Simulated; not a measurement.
**Evanescent states of RbCl (Fm-3m, rock salt, 2 atoms a cell, 36.2 Å³ an atom) along the normal of (110)**

Level of theory: r2SCAN (plane waves, PAW).

No gap correction and no spin-orbit coupling.

Energies count from the valence-band top; κ is the least over a 6×6 mesh across the current.

```
E (eV)  κ (1/Å)  where
------  -------  -----
0.13      0.170      Γ
0.39      0.273      Γ
0.65      0.329      Γ
0.91      0.365      Γ
1.17      0.391      Γ
1.43      0.408      Γ
1.69      0.420      Γ
1.95      0.427      Γ
2.21      0.430      Γ
2.47      0.430      Γ
2.73      0.426      Γ
2.99      0.420      Γ
3.25      0.410      Γ
3.51      0.398      Γ
3.77      0.382      Γ
4.03      0.362      Γ
4.29      0.338      Γ
4.55      0.308      Γ
4.81      0.271      Γ
5.07      0.223      Γ
5.33      0.154      Γ
```

Question: How thick must the barrier be to attenuate the transmission by 10^6 when the electrodes' Fermi level lies at 5.07 eV, and what attenuation does that film give at 1.43 eV?

Answer: d = 6 ln 10 / (2 × 0.223) = 31.0 Å. At 1.43 eV it gives 6 × 0.408/0.223 = 11.0 decades.
